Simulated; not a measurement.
# AlSb (zinc blende type) under epitaxial strain on (001)

In-plane vectors held, the normal and the atoms relaxed at PBE; strains carry about 0.1 % of mesh error. Materials are held in the type named, stable or not.

Levels used, each named beside its values: PBE (plane waves to 420 eV, PAW); HSE06 (plane waves to 420 eV, PAW). Geometries and values that name no level are of the first. No spin–orbit coupling; with elements this heavy it can move edges by tenths of an eV. HSE06 ran on meshes of its own (5×5×3); its edges and gaps are taken over the mesh and over extra points off it, mostly where PBE has its edges.

```
in-plane lattice of  strain a1 (%)  strain a2 (%)  strain along the normal (%)  PBE gap (eV)  HSE06 gap (eV)  HSE06+SOC gap (eV)
-------------------  -------------  -------------  ---------------------------  ------------  --------------  ------------------
InP -2 %                     -6.16          -6.16                        +5.55          0.69               –                   –
InP -1 %                     -5.21          -5.21                        +4.70           ___               –                   –
InP                          -4.25          -4.25                        +3.82          0.88            1.40                   –
AlSb -1 %                    -0.96          -0.96                        +0.84          1.19               –                   –
GaSb                         -0.05          -0.05                         0.00          1.24               –                   –
AlSb +1 %                    +1.04          +1.04                        -1.02          1.13               –                   –
AlSb +2 %                    +2.04          +2.04                        -1.97           ___               –                   –
AlSb +3 %                    +3.04          +3.04                        -2.94          0.85               –                   –
```

Some entries are withheld; supply them.


- InP -1 %, PBE gap (eV): 0.79
- AlSb +2 %, PBE gap (eV): 0.99
